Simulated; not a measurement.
We look at the surface energy of the CaF2(111) slab, the mean of its two faces. Reaction: 3 CaF2 (fluorite) → cell A.

Cell A: a slab of CaF2 (fluorite, Fm-3m) cut along (111), 9 atoms, hexagonal cell of 3.90 Å (13.2 Å²), symmetry P-3m1, 8.0 Å thick under 16 Å of vacuum, in-plane vectors held at the crystal's; planes from bottom to top: (F | Ca | F) × 3; all atoms within 0.5 Å of the crystal's sites, so no reconstruction; spin state with PBE: run without spin, k-point mesh 9×9×1.
```yaml
crystal:
  lattice:
    - [3.89691, 0.00000, 0.00000]
    - [-1.94845, 3.37482, 0.00000]
    - [0.00000, 0.00000, 23.95453]
  atoms:
    - { symbol: F, position: [0.66667, 0.33333, 0.33365] }
    - { symbol: Ca, position: [0.00000, 0.00000, 0.36759] }
    - { symbol: F, position: [0.33333, 0.66667, 0.40094] }
    - { symbol: F, position: [0.00000, 0.00000, 0.46656] }
    - { symbol: Ca, position: [0.33333, 0.66667, 0.50000] }
    - { symbol: F, position: [0.66667, 0.33333, 0.53344] }
    - { symbol: F, position: [0.33333, 0.66667, 0.59906] }
    - { symbol: Ca, position: [0.66667, 0.33333, 0.63241] }
    - { symbol: F, position: [0.00000, 0.00000, 0.66635] }
```

Reference: CaF2 (fluorite, Fm-3m), 3 atoms in the cell, a perfect crystal on lattice vectors that match the other cells', k-point mesh 9×9×9 on the run's own vectors.

Computed with an electronic-structure code (plane waves, PAW), the program's default PAW set, cutoff 420 eV, 500 eV for r2SCAN. The structures are at rest with PBE, within the held lattices; other levels are single points on them. HSE06 runs on coarser k-point meshes, mended by the PBE difference between the two meshes. Neutral cells; Fermi-Dirac smearing of at most 0.05 eV in the solids, energies taken to zero width. The lattices are those relaxed with PBE, so at other levels the solids can be strained, which adds to the spread. A dispersion term (D3(BJ), or D4 for r2SCAN) was computed beside these levels and is taken off wherever the name lacks it. No zero-point or thermal terms. No structure search was made; lower ones may exist. Values are for these cell sizes.

### Question
What value does r2SCAN give?

### Answer
0.52 J/m², for 3 CaF2 (fluorite) → cell A.

### Question
What do the other levels give, and how wide is the spread?

### Answer
```
Level  value (J/m²)  less r2SCAN
-----  ------------  -----------
HSE06          0.43        -0.09
```

The levels span 0.09 J/m², from HSE06 (0.43) to r2SCAN (0.52).

The program is a quantum-chemistry and plane-wave code.
